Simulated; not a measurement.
This concerns the energy of one form of ZrPbO3 over another. The value is E(A) − E(B), in meV per atom. The two forms are held at different in-plane lattices, not on one common substrate, so the value holds a difference in strain as well as in form.

A: ZrPbO3 (Pmc2₁), 20 atoms in the cell, strained in plane: a, b and their angle held; this is a structure built by hand that this text hasn't matched to a measured one, k-point mesh 6×4×6 on the run's own vectors.
```xyz
20
Lattice="6.0714 0.0000 0.0000 0.0000 8.2832 0.0000 0.0000 0.0000 5.8618" Properties=species:S:1:pos:R:3 pbc="T T T"
Pb     3.4464     2.0708     5.8007
Pb     6.4821     2.0708     2.9919
Pb     3.4462     6.2124     0.0545
Pb     0.4105     6.2124     2.8764
Zr     0.0563    -0.0004     0.0014
Zr     3.0920     4.1420     2.9295
Zr     0.0563     4.1420     0.0014
Zr     3.0920    -0.0004     2.9295
O     -0.2490     2.0708     0.2422
O      2.7867     2.0708     2.6887
O      5.8226     6.2124     5.6149
O      2.7869     6.2124     3.1777
O      1.3667     4.3550     1.5335
O      4.4024     8.0698     1.3974
O      4.3961     0.2110     4.4691
O      1.3604     3.9306     4.3235
O      4.3961     3.9306     4.4691
O      1.3604     0.2110     4.3235
O      1.3667     8.0698     1.5335
O      4.4024     4.3550     1.3974
```

B: ZrPbO3 (Amm2), 5 atoms in the cell, strained in plane: a, b and their angle held, k-point mesh 8×8×8 on the run's own vectors.
```
CELL_PARAMETERS angstrom
      4.29311     0.00000     0.00000
      0.00000     4.29311     0.00000
      0.00000     0.00000     4.07451
ATOMIC_POSITIONS crystal
  Pb 0.07252 0.07252 0.00000
  Zr 0.51667 0.51667 0.50000
  O  0.45524 0.45524 0.00000
  O  0.45587 0.98479 0.50000
  O  0.98479 0.45587 0.50000
```

Plane-wave PAW calculations with the program, its default PAW set, cutoff 420 eV, 500 eV for r2SCAN. The structures are at rest with r2SCAN, within the held lattices; other levels are single points on them. HSE06 runs on coarser k-point meshes, mended by the r2SCAN difference between the two meshes. Neutral cells; Fermi-Dirac smearing of at most 0.05 eV in the solids, energies taken to zero width. The lattices are those relaxed with r2SCAN or held as stated, so at other levels the solids can be strained, which adds to the spread. Larger cells are relaxed on a coarser mesh till forces fall under 0.03 eV/Å, which some starts already meet. A dispersion term (D3(BJ), or D4 for r2SCAN) was computed beside these levels and is taken off wherever the name lacks it. The PAW files were made for PBE and serve at the other functionals too. Space groups of crystals are read within 0.01 Å. No zero-point or thermal terms. Cells are local rest points, mostly with their start's symmetry. The runs are scalar-relativistic, without spin-orbit coupling.

### Question
Estimate the value that r2SCAN returns for this input.

### Answer
-13 meV/atom for A less B, so ZrPbO3 (Pmc2₁) (A) lies lower.

### Question
What do the other levels give, and how wide is the spread?

### Answer
| Method | value (meV/atom) | less r2SCAN |
|---|---|---|
| HSE06 | -13 | 0 |

The levels shown span only 0 meV/atom, too little to tell them apart.
